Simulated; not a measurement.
A 218-atom cell of Si vacancy + Si interstitial + Si interstitial + O interstitial in silicon, charge +1, off equilibrium (a step of a relaxation). These are PBE, PAW (plane waves to 420 eV) values and carry that method's errors. Γ-point k-points, spin-polarised from a moment of 1 μB. The moment was lost: the run ended with no net spin although the number of electrons is odd, so a state with one unpaired spin may lie lower and have other forces. The relaxation began from the geometry relaxed at the charge before, with small random moves. Other starts of this defect can end lower.

```
218
Lattice="16.410 0.000 0.000 0.000 16.410 0.000 0.000 0.000 16.410" Properties=species:S:1:pos:R:3 pbc="T T T"
Si     0.003     0.005    -0.003
Si     0.003     2.745     2.723
Si     1.370     1.369     1.357
Si     1.372     4.111     4.090
Si     2.736    -0.004     2.732
Si     2.737     2.737    -0.010
Si     4.098     1.374     4.091
Si     4.104     4.104     1.357
Si     0.023     0.015     5.464
Si     0.011     2.718     8.205
Si     1.376     1.374     6.833
Si     1.361     4.093     9.570
Si     2.717     0.021     8.210
Si     2.729     2.733     5.465
Si     4.103     1.359     9.577
Si     4.082     4.083     6.839
Si    -0.002     0.001    10.937
Si     0.004     2.741    13.671
Si     1.372     1.372    12.305
Si     1.374     4.101    15.036
Si     2.741    -0.002    13.673
Si     2.735     2.736    10.934
Si     4.111     1.371    15.034
Si     4.105     4.105    12.305
Si     0.006     5.470    -0.007
Si     0.005     8.207     2.720
Si     1.370     6.839     1.358
Si     1.359     9.572     4.091
Si     2.740     5.482     2.724
Si     2.742     8.216    -0.006
Si     4.109     6.843     4.100
Si     4.103     9.571     1.369
Si     0.000     5.471     5.465
Si     0.001     8.207     8.198
Si     1.368     6.832     6.832
Si     1.366     9.578     9.569
Si     2.713     5.458     8.198
Si     2.722     8.204     5.449
Si     4.077     6.824     9.573
Si     4.075     9.581     6.820
Si     0.005     5.467    10.939
Si    -0.003     8.204    13.682
Si     1.364     6.832    12.315
Si     1.354     9.573    15.062
Si     2.740     5.476    13.681
Si     2.719     8.206    10.948
Si     4.106     6.844    15.037
Si     4.053     9.577    12.353
Si    -0.008    10.941     0.011
Si     0.007    13.673     2.723
Si     1.375    12.314     1.362
Si     1.372    15.040     4.093
Si     2.732    10.948     2.730
Si     2.745    13.680    -0.006
Si     4.093    12.314     4.096
Si     4.106    15.050     1.365
Si    -0.001    10.945     5.465
Si     0.000    13.680     8.207
Si     1.372    12.312     6.838
Si     1.359    15.050     9.568
Si     2.727    10.943     8.213
Si     2.736    13.683     5.466
Si     4.098    12.330     9.562
Si     4.062    15.089     6.820
Si    -0.002    10.948    10.941
Si     0.004    13.678    13.673
Si     1.362    12.316    12.302
Si     1.371    15.048    15.040
Si     2.699    10.945    13.702
Si     2.734    13.682    10.934
Si     4.105    12.313    15.039
Si     4.108    15.036    12.305
Si     5.474    -0.002    -0.004
Si     5.473     2.734     2.720
Si     6.838     1.371     1.352
Si     6.831     4.090     4.097
Si     8.200     0.008     2.726
Si     8.202     2.740    -0.006
Si     9.573     1.373     4.100
Si     9.578     4.093     1.360
Si     5.468     0.010     5.460
Si     5.465     2.728     8.204
Si     6.843     1.364     6.829
Si     6.832     4.090     9.576
Si     8.208     0.002     8.204
Si     8.210     2.733     5.464
Si     9.573     1.366     9.569
Si     9.579     4.091     6.841
Si     5.472    -0.002    10.933
Si     5.477     2.740    13.672
Si     6.838     1.358    12.304
Si     6.840     4.108    15.037
Si     8.201     0.024    13.697
Si     8.210     2.728    10.940
Si     9.574     1.392    15.031
Si     9.566     4.093    12.311
Si     5.477     5.476     0.000
Si     5.487     8.206     2.731
Si     6.845     6.838     1.370
Si     6.851     9.578     4.104
Si     8.206     5.450     2.722
Si     8.213     8.206     0.001
Si     9.579     6.796     4.092
Si     9.582     9.576     1.363
Si     5.431     5.427     5.455
Si     5.399     8.163     8.148
Si     6.789     6.755     6.840
Si     6.647     9.501     9.663
Si     8.203     5.446     8.218
Si     8.099     8.037     5.443
Si     9.614     6.775     9.577
Si     9.374     9.159     7.005
Si     5.465     5.465    10.925
Si     5.464     8.213    13.663
Si     6.825     6.836    12.287
Si     6.841     9.571    15.041
Si     8.210     5.478    13.660
Si     8.253     8.187    10.951
Si     9.572     6.830    15.047
Si     9.602     9.575    12.365
Si     5.473    10.937    -0.005
Si     5.470    13.673     2.729
Si     6.840    12.301     1.364
Si     6.831    15.053     4.101
Si     8.224    10.945     2.726
Si     8.209    13.678    -0.001
Si     9.595    12.413     3.981
Si     9.573    15.092     1.324
Si     5.450    10.915     5.441
Si     5.433    13.711     8.157
Si     6.789    12.338     6.710
Si     6.830    15.036     9.557
Si     8.265    13.683     5.439
Si     9.629    12.321     9.640
Si     9.572    15.050     6.822
Si     5.406    10.992    11.005
Si     5.477    13.681    13.678
Si     6.853    12.315    12.324
Si     6.836    15.046    15.039
Si     8.213    10.947    13.709
Si     8.206    13.707    10.964
Si     9.585    12.316    15.048
Si     9.573    15.077    12.344
Si    10.944     0.030    -0.025
Si    10.947     2.725     2.724
Si    12.318     1.379     1.352
Si    12.318     4.085     4.088
Si    13.687     0.014     2.714
Si    13.686     2.744    -0.011
Si    15.059     1.377     4.091
Si    15.048     4.111     1.356
Si    10.942     0.001     5.466
Si    10.941     2.726     8.210
Si    12.309     1.361     6.832
Si    12.327     4.083     9.575
Si    13.665    -0.004     8.214
Si    13.683     2.720     5.466
Si    15.037     1.360     9.570
Si    15.072     4.074     6.831
Si    10.938    -0.002    10.942
Si    10.944     2.737    13.665
Si    12.313     1.365    12.309
Si    12.307     4.107    15.040
Si    13.680     0.003    13.668
Si    13.685     2.734    10.946
Si    15.045     1.374    15.032
Si    15.047     4.109    12.307
Si    10.938     5.468    -0.005
Si    10.931     8.202     2.743
Si    12.302     6.841     1.368
Si    12.296     9.577     4.117
Si    13.676     5.468     2.727
Si    13.680     8.210     0.018
Si    15.055     6.838     4.092
Si    15.038     9.578     1.384
Si    10.953     5.438     5.466
Si    11.072     8.003     8.217
Si    12.407     6.740     6.798
Si    12.303     9.551     9.545
Si    13.728     5.412     8.207
Si    13.687     8.199     5.463
Si    15.051     6.826     9.569
Si    15.044     9.573     6.833
Si    10.964     5.433    10.955
Si    10.969     8.196    13.706
Si    12.314     6.841    12.300
Si    12.329     9.581    15.055
Si    13.674     5.476    13.675
Si    13.686     8.212    10.929
Si    15.043     6.837    15.045
Si    15.044     9.579    12.306
Si    10.944    10.944    -0.004
Si    10.975    13.758     2.654
Si    12.324    12.315     1.359
Si    12.325    15.066     4.083
Si    13.664    10.947     2.749
Si    13.691    13.674    -0.012
Si    15.062    12.314     4.094
Si    15.050    15.044     1.353
Si    11.033    11.146     5.357
Si    10.972    13.689     8.149
Si    12.410    12.392     6.808
Si    12.290    15.029     9.573
Si    13.675    10.945     8.185
Si    13.740    13.738     5.443
Si    15.042    12.305     9.564
Si    15.071    15.081     6.845
Si    10.993    10.889    10.952
Si    10.948    13.686    13.672
Si    12.335    12.317    12.322
Si    12.308    15.045    15.034
Si    13.696    10.942    13.691
Si    13.676    13.675    10.937
Si    15.056    12.312    15.047
Si    15.048    15.047    12.300
Si     8.970     9.823     9.179
Si     7.374    11.714     8.925
O      9.919    10.565     6.408
```

### Question
Which atoms (counted from 1) feel the largest forces, and how much energy is released by the end of this relaxation?

### Answer

```tsv
atom	Fx	Fy	Fz	size (eV/Å)
Si112	0.10	-0.89	0.59	1.07
Si200	0.47	0.52	-0.48	0.85
Si177	-0.16	0.44	-0.28	0.54
Si131	0.05	0.20	0.48	0.53
Si110	0.04	0.31	-0.42	0.52
```
Relaxation lowers the energy by 0.15 eV.
